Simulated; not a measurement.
Step 3 of a relaxation of a melt-quenched model of amorphous Ti$_{20}$O$_{35}$. It is a model cell: composition and starting density were chosen by hand, and all elements were melted together.

```xyz
55
Lattice="8.8087 0.0000 0.0000 0.0000 8.8087 0.0000 0.0000 0.0000 8.8087" Properties=species:S:1:pos:R:3 pbc="T T T"
Ti     0.8163     3.3291     8.3274
Ti     5.0137     8.4906     1.4494
Ti     1.9334     8.4109     1.9451
Ti     3.7764     5.5054     0.7012
Ti     6.3017     6.7563     6.7397
Ti     3.6153     1.1585     3.6731
Ti     8.0343     4.7250     5.1097
Ti     0.5136     6.4968     7.0323
Ti     0.5552     7.8591     4.4332
Ti     8.0346     0.2158     8.0587
Ti     6.7106     1.4284     3.9658
Ti     5.3082     3.5673     5.8749
Ti     2.4453     4.7391     4.1958
Ti     1.9422     0.2559     7.7854
Ti     6.4003     2.8586     0.5064
Ti     7.7606     6.1640     1.6383
Ti     8.3619     3.5530     2.5505
Ti     2.9629     3.2875     1.7410
Ti     5.1991     0.9928     7.0661
Ti     3.5395     6.4969     6.3899
O      3.4496     7.3890     1.3826
O      6.9846     3.0846     4.8713
O      0.7395     3.9064     4.1878
O      6.6624     8.7388     6.6789
O      3.4514     1.2684     1.6384
O      2.1220     0.0871     3.9019
O      8.1392     0.3948     4.0801
O      3.1361     2.9398     3.6743
O      0.3700     4.5911     6.9279
O      3.7465     4.6267     5.6686
O      4.9616     7.1402     5.4913
O      0.5841     8.5881     6.5798
O      0.4667     7.1278     2.4676
O      7.9347     6.9157     8.3226
O      1.8946     6.4071     5.2213
O      1.0445     2.8932     1.5567
O      8.0012     2.1578     8.2509
O      7.5010     5.1817     3.2895
O      5.9087     0.7758     0.1915
O      4.8743     3.9075     1.1091
O      6.9598     2.2519     2.2583
O      2.1469     6.9432     7.8071
O      1.8940     2.1100     7.5622
O      6.1794     7.0793     1.5799
O      5.3570     2.8621     7.5529
O      4.9497     1.6625     5.1845
O      8.0659     6.6424     5.4750
O      7.7408     4.4029     0.7874
O      5.3254     0.3114     3.1549
O      6.5159     4.9078     6.3685
O      2.9585     5.1998     2.5265
O      2.3844     4.4404     0.0878
O      4.7761     6.2359     7.9298
O      3.7120     8.8047     7.1844
O      0.7742     0.1501     0.5484
```

Level of theory: PBE, scalar-relativistic without spin-orbit coupling (plane waves to 420 eV, PAW). Sampling: the zone centre alone; Fermi-Dirac width 0.02 eV; no spin polarisation.

List the forces that the calculation returns.


```json
[
 {"atom": "Ti1", "Fx": "-0.07", "Fy": "0.02", "Fz": "0.13"},
 {"atom": "Ti2", "Fx": "0.02", "Fy": "0.14", "Fz": "-0.09"},
 {"atom": "Ti3", "Fx": "-0.27", "Fy": "-0.11", "Fz": "-0.13"},
 {"atom": "Ti4", "Fx": "0.09", "Fy": "-0.01", "Fz": "0.25"},
 {"atom": "Ti5", "Fx": "-0.04", "Fy": "0.09", "Fz": "0.03"},
 {"atom": "Ti6", "Fx": "0.00", "Fy": "0.23", "Fz": "-0.20"},
 {"atom": "Ti7", "Fx": "0.05", "Fy": "-0.05", "Fz": "0.08"},
 {"atom": "Ti8", "Fx": "0.13", "Fy": "0.04", "Fz": "0.23"},
 {"atom": "Ti9", "Fx": "0.05", "Fy": "-0.08", "Fz": "-0.47"},
 {"atom": "Ti10", "Fx": "0.26", "Fy": "-0.26", "Fz": "0.10"},
 {"atom": "Ti11", "Fx": "-0.08", "Fy": "0.05", "Fz": "0.02"},
 {"atom": "Ti12", "Fx": "-0.05", "Fy": "0.04", "Fz": "-0.01"},
 {"atom": "Ti13", "Fx": "-0.34", "Fy": "-0.13", "Fz": "0.24"},
 {"atom": "Ti14", "Fx": "0.19", "Fy": "0.11", "Fz": "0.11"},
 {"atom": "Ti15", "Fx": "0.17", "Fy": "0.17", "Fz": "0.22"},
 {"atom": "Ti16", "Fx": "0.08", "Fy": "0.04", "Fz": "-0.13"},
 {"atom": "Ti17", "Fx": "0.03", "Fy": "-0.12", "Fz": "0.26"},
 {"atom": "Ti18", "Fx": "-0.06", "Fy": "-0.21", "Fz": "-0.12"},
 {"atom": "Ti19", "Fx": "-0.20", "Fy": "-0.15", "Fz": "0.21"},
 {"atom": "Ti20", "Fx": "0.27", "Fy": "-0.26", "Fz": "0.26"},
 {"atom": "O21", "Fx": "-0.10", "Fy": "0.13", "Fz": "0.11"},
 {"atom": "O22", "Fx": "0.14", "Fy": "-0.11", "Fz": "-0.20"},
 {"atom": "O23", "Fx": "0.16", "Fy": "-0.03", "Fz": "0.01"},
 {"atom": "O24", "Fx": "0.04", "Fy": "-0.06", "Fz": "-0.16"},
 {"atom": "O25", "Fx": "-0.04", "Fy": "-0.18", "Fz": "0.27"},
 {"atom": "O26", "Fx": "0.08", "Fy": "-0.03", "Fz": "-0.05"},
 {"atom": "O27", "Fx": "0.08", "Fy": "-0.13", "Fz": "0.12"},
 {"atom": "O28", "Fx": "0.06", "Fy": "0.01", "Fz": "-0.02"},
 {"atom": "O29", "Fx": "-0.06", "Fy": "-0.04", "Fz": "-0.10"},
 {"atom": "O30", "Fx": "-0.08", "Fy": "0.08", "Fz": "0.03"},
 {"atom": "O31", "Fx": "-0.03", "Fy": "0.01", "Fz": "-0.17"},
 {"atom": "O32", "Fx": "-0.36", "Fy": "0.07", "Fz": "0.16"},
 {"atom": "O33", "Fx": "-0.07", "Fy": "-0.06", "Fz": "0.20"},
 {"atom": "O34", "Fx": "0.05", "Fy": "0.11", "Fz": "0.04"},
 {"atom": "O35", "Fx": "-0.05", "Fy": "0.10", "Fz": "-0.06"},
 {"atom": "O36", "Fx": "0.01", "Fy": "0.10", "Fz": "-0.04"},
 {"atom": "O37", "Fx": "0.02", "Fy": "0.16", "Fz": "-0.03"},
 {"atom": "O38", "Fx": "0.14", "Fy": "0.21", "Fz": "-0.15"},
 {"atom": "O39", "Fx": "-0.08", "Fy": "0.06", "Fz": "-0.08"},
 {"atom": "O40", "Fx": "-0.07", "Fy": "0.15", "Fz": "-0.08"},
 {"atom": "O41", "Fx": "-0.13", "Fy": "0.01", "Fz": "-0.09"},
 {"atom": "O42", "Fx": "-0.14", "Fy": "-0.07", "Fz": "-0.07"},
 {"atom": "O43", "Fx": "0.05", "Fy": "-0.06", "Fz": "-0.06"},
 {"atom": "O44", "Fx": "0.01", "Fy": "-0.18", "Fz": "0.02"},
 {"atom": "O45", "Fx": "-0.06", "Fy": "-0.11", "Fz": "-0.12"},
 {"atom": "O46", "Fx": "0.10", "Fy": "0.02", "Fz": "0.11"},
 {"atom": "O47", "Fx": "-0.09", "Fy": "0.15", "Fz": "0.15"},
 {"atom": "O48", "Fx": "-0.15", "Fy": "0.12", "Fz": "-0.07"},
 {"atom": "O49", "Fx": "-0.03", "Fy": "-0.16", "Fz": "0.01"},
 {"atom": "O50", "Fx": "0.04", "Fy": "0.05", "Fz": "-0.06"},
 {"atom": "O51", "Fx": "0.17", "Fy": "-0.06", "Fz": "-0.18"},
 {"atom": "O52", "Fx": "-0.07", "Fy": "-0.07", "Fz": "-0.04"},
 {"atom": "O53", "Fx": "0.03", "Fy": "0.02", "Fz": "-0.24"},
 {"atom": "O54", "Fx": "0.27", "Fy": "0.24", "Fz": "-0.03"},
 {"atom": "O55", "Fx": "-0.05", "Fy": "0.03", "Fz": "-0.11"}
]
```
(forces in eV/Å)
